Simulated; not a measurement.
An input for (MgS)3/(MgSe)12 zinc blende (111) superlattice on MgSe (MgS and MgSe held in this type, which need not be the stable form):

Input:
```yaml
crystal:
  lattice:
    - [4.239087421, -0.00000003, 0.0]
    - [-2.119543686, 3.67115741, 0.0]
    - [0.0, 0.0, 51.035277636]
  atoms:
    - { symbol: Mg, position: [0.0, 0.0, 0.0] }
    - { symbol: S, position: [0.0, 0.0, 0.0465412] }
    - { symbol: Mg, position: [0.3333333, 0.6666667, 0.0620549] }
    - { symbol: S, position: [0.3333333, 0.6666667, 0.1085961] }
    - { symbol: Mg, position: [0.6666667, 0.3333333, 0.1241099] }
    - { symbol: S, position: [0.6666667, 0.3333333, 0.1706511] }
    - { symbol: Mg, position: [0.0, 0.0, 0.1861648] }
    - { symbol: Se, position: [0.0, 0.0, 0.2370295] }
    - { symbol: Mg, position: [0.3333333, 0.6666667, 0.2539844] }
    - { symbol: Se, position: [0.3333333, 0.6666667, 0.3048491] }
    - { symbol: Mg, position: [0.6666667, 0.3333333, 0.321804] }
    - { symbol: Se, position: [0.6666667, 0.3333333, 0.3726687] }
    - { symbol: Mg, position: [0.0, 0.0, 0.3896236] }
    - { symbol: Se, position: [0.0, 0.0, 0.4404883] }
    - { symbol: Mg, position: [0.3333333, 0.6666667, 0.4574432] }
    - { symbol: Se, position: [0.3333333, 0.6666667, 0.5083079] }
    - { symbol: Mg, position: [0.6666667, 0.3333333, 0.5252628] }
    - { symbol: Se, position: [0.6666667, 0.3333333, 0.5761275] }
    - { symbol: Mg, position: [0.0, 0.0, 0.5930824] }
    - { symbol: Se, position: [0.0, 0.0, 0.6439471] }
    - { symbol: Mg, position: [0.3333333, 0.6666667, 0.660902] }
    - { symbol: Se, position: [0.3333333, 0.6666667, 0.7117667] }
    - { symbol: Mg, position: [0.6666667, 0.3333333, 0.7287216] }
    - { symbol: Se, position: [0.6666667, 0.3333333, 0.7795863] }
    - { symbol: Mg, position: [0.0, 0.0, 0.7965412] }
    - { symbol: Se, position: [0.0, 0.0, 0.8474059] }
    - { symbol: Mg, position: [0.3333333, 0.6666667, 0.8643608] }
    - { symbol: Se, position: [0.3333333, 0.6666667, 0.9152255] }
    - { symbol: Mg, position: [0.6666667, 0.3333333, 0.9321804] }
    - { symbol: Se, position: [0.6666667, 0.3333333, 0.9830451] }
basis:
  ecutwfc: 420
  ecutrho_ratio: 4
  xc_grid: 2
kpoints:
  mp_grid: { grid: [9, 9, 1] }
hamiltonian:
  xc: pbe
  dispersion: none
  pseudopotentials: { kind: paw }
scf:
  n_extra_bands: 24
  occupations: { method: fermi_dirac, width: 0.01 }
output:
  forces: true
  stress: true
  eigenstates:
    kpoints:
      - [0, 0, 0]
      - [0, 0, 0.5]
      - [0.333333333333, 0.333333333333, 0]
      - [0.5, 0, 0]
    e_range: [-4.0, 6.0]
    localisation: true
relax:
  f_tol: 0.02
  max_steps: 60
  cell: { fix: [a, b, angles], stress_tol: 0.08 }
```

Calculation: PBE (plane waves to 420 eV, PAW). Spin–orbit coupling is left out. Its k-point mesh 9×9×1, Fermi–Dirac width 0.01 eV.

Task: Write the closing report of this run, without the band table and long remarks, to eight decimals at most.

Result: 
```
SCF converged after 5 iterations
Free energy (F): -97230.639952 eV
Harris-Foulkes:  -97230.639952 eV  (|F-HF|=1.35e-9)
Internal energy: -97230.639952 eV  (E = F + TS)
E sigma→0 (E₀):  -97230.639952 eV
Fermi energy:    5.050224 eV
--- Per-component energies (eV) ---
  E_band       = -10510.433064
  E_kinetic    = 2890.385582
  E_local      = -77549.592704  (includes V_loc(G=0)·N_el)
  E_nonlocal   = -5643.742496
  E_hartree    = 34802.857670
  E_xc         = -1984.972846
  E_vxc        = -2011.958819  (∫ρ·V_xc dr)
  E_paw        = -29119.429644  (= ΣΔE_a)
  E_vpaw       = 2198.765904  (= ΣTr[D̂ρ^β])
  E_aug_tail   = -0.006971  (compensation charges beyond the density's cutoff)
  E_ewald      = -20626.138542
  E_smearing   = 0.000000  (= −TS)
  E_closure    = 0.000000  (closes the sum)
  Σ components = -97230.639952   (vs F -97230.639952, Δ=0.00e0)
--- Forces (eV/Å), atoms counted from 1 ---
  atom   1  Mg    0.00000000    0.00000000    -0.00349991
  atom   2  S      0.00000000     0.00000000     0.00321785
  atom   3  Mg    0.00000000     0.00000000    -0.00766572
  atom   4  S      0.00000000     0.00000000     0.00192675
  atom   5  Mg    0.00000000     0.00000000     0.00070533
  atom   6  S      0.00000000     0.00000000     0.00300955
  atom   7  Mg    0.00000000    0.00000000    -0.01402594
  atom   8  Se     0.00000000     0.00000000     0.01036378
  atom   9  Mg    0.00000000    0.00000000    -0.00442956
  atom  10  Se     0.00000000     0.00000000     0.01078278
  atom  11  Mg    0.00000000    0.00000000    -0.00868343
  atom  12  Se     0.00000000    0.00000000     0.01092653
  atom  13  Mg    0.00000000    0.00000000    -0.00966210
  atom  14  Se     0.00000000     0.00000000     0.01098361
  atom  15  Mg    0.00000000     0.00000000    -0.01000845
  atom  16  Se     0.00000000     0.00000000     0.01066150
  atom  17  Mg    0.00000000     0.00000000    -0.01022260
  atom  18  Se     0.00000000     0.00000000     0.01037365
  atom  19  Mg    0.00000000    0.00000000    -0.01044432
  atom  20  Se     0.00000000     0.00000000     0.01009731
  atom  21  Mg    0.00000000    0.00000000    -0.01059561
  atom  22  Se     0.00000000     0.00000000     0.00974623
  atom  23  Mg    0.00000000    0.00000000    -0.01065304
  atom  24  Se     0.00000000     0.00000000     0.00924424
  atom  25  Mg    0.00000000     0.00000000    -0.01045223
  atom  26  Se     0.00000000     0.00000000     0.00857545
  atom  27  Mg    0.00000000    0.00000000    -0.00998618
  atom  28  Se     0.00000000    0.00000000     0.00482232
  atom  29  Mg    0.00000000    0.00000000    -0.00512409
  atom  30  Se     0.00000000    0.00000000     0.01001308
  max |Σ_I F_I| component: 3.25e-6 eV/Å
--- Stress (GPa, compression-positive) ---
       -0.900836       0.000000       0.000000
       0.000000      -0.900836       0.000000
        0.000000       0.000000       0.031914
  P = ⅓ Tr σ = -0.5899 GPa (-5.899 kbar)
--- Relaxed structure (4 steps of the walk, 4 accepted, 1 SCFs on fresh bases) ---
  F+E_penalty+E_count = -97230.63995219 eV   max|allowed force component| = 1.403e-2 eV/Å   (the final SCF, on the basis selected at the relaxed cell)
  cell:  # Å, volume = 794.3548 Å³
    - [4.23908742, -2.91450813e-8, 0.0]
    - [-2.11954369, 3.67115741, 0.0]
    - [0.0, 0.0, 51.04334725]
  atoms:
    - { symbol: Mg, position: [0.0, 0.0, -0.00019684] }
    - { symbol: S, position: [0.0, 0.0, 0.04810956] }
    - { symbol: Mg, position: [0.33333333, 0.66666667, 0.06196008] }
    - { symbol: S, position: [0.33333333, 0.66666667, 0.11021675] }
    - { symbol: Mg, position: [0.66666667, 0.33333333, 0.12405719] }
    - { symbol: S, position: [0.66666667, 0.33333333, 0.17232975] }
    - { symbol: Mg, position: [0.0, 0.0, 0.18610623] }
    - { symbol: Se, position: [0.0, 0.0, 0.23690290] }
    - { symbol: Mg, position: [0.33333333, 0.66666667, 0.25379993] }
    - { symbol: Se, position: [0.33333333, 0.66666667, 0.30465553] }
    - { symbol: Mg, position: [0.66666667, 0.33333333, 0.32159269] }
    - { symbol: Se, position: [0.66666667, 0.33333333, 0.37245539] }
    - { symbol: Mg, position: [0.0, 0.0, 0.38940562] }
    - { symbol: Se, position: [0.0, 0.0, 0.44027284] }
    - { symbol: Mg, position: [0.33333333, 0.66666667, 0.45723026] }
    - { symbol: Se, position: [0.33333333, 0.66666667, 0.50810116] }
    - { symbol: Mg, position: [0.66666667, 0.33333333, 0.52506202] }
    - { symbol: Se, position: [0.66666667, 0.33333333, 0.57593458] }
    - { symbol: Mg, position: [0.0, 0.0, 0.59289626] }
    - { symbol: Se, position: [0.0, 0.0, 0.64376853] }
    - { symbol: Mg, position: [0.33333333, 0.66666667, 0.66072836] }
    - { symbol: Se, position: [0.33333333, 0.66666667, 0.71159872] }
    - { symbol: Mg, position: [0.66666667, 0.33333333, 0.72855404] }
    - { symbol: Se, position: [0.66666667, 0.33333333, 0.77942099] }
    - { symbol: Mg, position: [0.0, 0.0, 0.79636873] }
    - { symbol: Se, position: [0.0, 0.0, 0.84723119] }
    - { symbol: Mg, position: [0.33333333, 0.66666667, 0.86416927] }
    - { symbol: Se, position: [0.33333333, 0.66666667, 0.91502654] }
    - { symbol: Mg, position: [0.66666667, 0.33333333, 0.93193238] }
    - { symbol: Se, position: [0.66666667, 0.33333333, 0.98278133] }
```

Cost: very roughly 14 core-minutes.
